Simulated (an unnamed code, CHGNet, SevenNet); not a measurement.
# C axis length of ZnCl₂ (I-42d, No. 122) at several levels of theory

No measured value is used here.

```json
[
 {"level (code)": "CHGNet 0.3.0 (CHGNet)", "value (Å)": "10.463"},
 {"level (code)": "SevenNet-0 (SevenNet)", "value (Å)": "9.758"},
 {"level (code)": "SevenNet-l3i5 (SevenNet)", "value (Å)": "(withheld)"},
 {"level (code)": "LDA (unnamed code)", "value (Å)": "10.126"},
 {"level (code)": "PBE (unnamed code)", "value (Å)": "10.037"},
 {"level (code)": "PBEsol (unnamed code)", "value (Å)": "(withheld)"},
 {"level (code)": "PBE-D3(BJ) (unnamed code)", "value (Å)": "10.333"}
]
```

Question: What belongs in the gaps?

Answer: 
- SevenNet-l3i5 (SevenNet), value (Å): 9.740
- PBEsol (unnamed code), value (Å): 9.948

The unnamed code's density-functional and Hartree–Fock values are scalar-relativistic unless marked +SOC, with PAW data made under PBE.

Machine-learned potentials (CHGNet 0.3.0, SevenNet-0, SevenNet-l3i5) are trained on DFT data, which may include these solids.
